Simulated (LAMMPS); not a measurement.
Atomistic model of a symmetric tilt boundary about [1-10] in Al (fcc), boundary plane (112) of one grain on (-1-12) of the other.

Computed with classical force field (static), pair style eam/fs, file AlFe_mm.eam.fs; code LAMMPS.

The boundary energy (lowest found) comes out as 0.393 J/m² and the excess volume comes out as 0.17 Å. The Σ is 3 and the rotation about the axis comes out as 70.53 °. The disorientation (full cubic symmetry) is 60.00 °. The largest excess energy of an atom comes out as 0.089 eV, the lattice constant at 0 K comes out as 4.033 Å and the cost is roughly 40 core-seconds.

Potential: file AlFe_mm.eam.fs of the LAMMPS distribution; its header cites Mendelev, Srolovitz, Ackland and Han, J Mater Res 20, 208-218 (2005).

Caution: the potential EAM-type AlFe_mm.eam.fs is made for dilute Fe in Al.
